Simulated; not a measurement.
```xyz
20
Lattice="4.0489 0.0000 0.0000 -2.0244 3.5064 0.0000 0.0000 0.0000 33.0972" Properties=species:S:1:pos:R:3 pbc="T T T"
Al     0.0000     0.0000     0.0002
As     0.0000     0.0000     2.4883
Al     0.0000     4.6752     3.3138
As     0.0000     4.6752     5.7935
Al     0.0000     2.3376     6.6204
As     0.0000     2.3376     9.1010
Al     0.0000     0.0000     9.9283
As     0.0000     0.0000    12.4089
Al     0.0000     4.6752    13.2359
As     0.0000     4.6752    15.7155
Al     0.0000     2.3376    16.5488
As     0.0000     2.3376    19.0369
Al     0.0000     4.6752    19.8624
As     0.0000     4.6752    22.3421
Al     0.0000     0.0000    23.1690
As     0.0000     0.0000    25.6496
Al     0.0000     2.3376    26.4769
As     0.0000     2.3376    28.9575
Al     0.0000     4.6752    29.7845
As     0.0000     4.6752    32.2641
```

Level of theory: PBE (plane waves to 420 eV, PAW). No spin–orbit coupling; PBE gaps are too small against experiment. Its k-point mesh 9×9×2, Fermi–Dirac width 0.01 eV.

Q: Which polytype is this, and how does it compare with the cubic form?

A: AlAs 10H (hcccchcccc), stacking ACBACBCABC, hexagonality 20 %, space group P6_3mc (a stacking that need not occur in nature); +0.9 meV/atom against 3C, layer spacing over a = 0.8174 (ideal 0.8165).
